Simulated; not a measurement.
Tetragonal perovskite PbTiO3

These are LDA (PAW) values and carry that method's errors.

Numerical settings: plane-wave cutoff 520 eV, 8×8×8 k mesh, perturbation theory, force constants from a 4×4×4 q mesh, no spin polarisation, scalar-relativistic PAW data made under PBE.

Cell: relaxed at this level.

```
Quantity                   Value
-----------------  -------------
zero-point energy  0.057 eV/atom
```

Spin–orbit coupling is not included; it can shift volumes and moduli of such heavy elements.

The result took around 60 core-minutes (rough).

The program is a first-principles code.
